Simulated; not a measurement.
## Energy of hypothetical L1₁ (CuPt-type) TiAl (space group No. 166) less that of L1₀ (CuAu-type) TiAl, by level of theory

No measured value is used here.

| level (code) | value (meV/atom) |
|---|---|
| PBE | 218 |
| PBEsol | … |
| PBE-D3(BJ) | 235 |
| r²SCAN | 251 |

Task: Complete the blanks.

Result: 
- PBEsol, value (meV/atom): 224

Each level is taken at its own relaxed cell. The program's density-functional and Hartree–Fock values are scalar-relativistic unless marked +SOC, with PAW data made under PBE.
